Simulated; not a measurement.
# A computed series for AgCl: response to strain

Take AgCl in the rock salt structure (space group Fm-3m, No. 225; a = 5.447 Å) as the base. Axes: x, y, z lie along the cube axes.

Strains are applied to the cell and any free atomic positions relax.

Calculations: Kohn–Sham DFT with the PBEsol functional, run with PAW and 420 eV plane waves, scalar-relativistic without spin-orbit coupling.

Notes on the quantities. energy relative to the base: free energy F.

| uniaxial strain ε_zz (%) | energy relative to the base (meV/atom) |
|---|---|
| 0 | 0.0 |
| 0.5 | 0.1 |
| 1 | ? |
| 1.5 | 1.0 |
| 2 | 1.8 |
| 2.5 | 2.7 |
| 3 | 3.8 |

Fit ΔE = Aε² + Bε³ (ε in %) to the rows shown and predict the withheld row.

Least squares on the printed values gives A = 0.486 and B = -0.021 meV/atom (largest residual 0.0 meV/atom); this predicts 0.5 meV/atom, and the run gives 0.5 meV/atom, in agreement.

Whether these cells are dynamically stable was not tested.
